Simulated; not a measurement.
Take GaS in the beta-GaS type structure (space group P6_3/mmc, No. 194; a = 3.534 Å, c = 15.041 Å; layered, stacked along the Cartesian z axis) as the base.

Structures relaxed with the program, PBEsol-D3(BJ), PAW, cutoff 420 eV, without spin-orbit coupling, earlier PAW set.

Base:

Simulated powder pattern, Cu Kα, λ = 1.54184 Å (kinematic, ideal powder, no thermal factors, no anomalous dispersion; the 10 strongest lines at most, above 2 %, up to 2θ = 90°):

```csv
2θ (°),I/Imax (%),hkl
11.77,67,(002)
23.66,68,(004)
29.18,100,(100)
29.79,99,(101)
34.33,44,(103)
42.12,76,(105)
51.73,75,(110)
52.00,93,(107)
57.63,30,(114)
76.40,28,(207)
```

It is then changed as follows: every Ga is replaced by Hg, then cell and atoms are relaxed.

After the change:

Simulated powder pattern, Cu Kα, λ = 1.54184 Å (kinematic, ideal powder, no thermal factors, no anomalous dispersion; the 10 strongest lines at most, above 2 %, up to 2θ = 90°):

```
2θ (°)  I/Imax (%)    hkl
------  ----------  -----
24.20           77  (100)
25.19          100  (101)
27.89           69  (004)
32.13           61  (103)
37.25           48  (104)
42.57           69  (110)
43.06           24  (105)
51.67           76  (114)
74.23           24  (118)
84.66           19  (304)
```

The indices refer to each structure's own conventional cell; one index is shown for lines that coincide.

No phonon test of stability was made. As relaxed here, HgS is a hypothetical phase, not in the database extracts checked. The final runs are not spin-polarised. HgS changed shape or symmetry markedly on relaxing and may have left the parent's structure type.
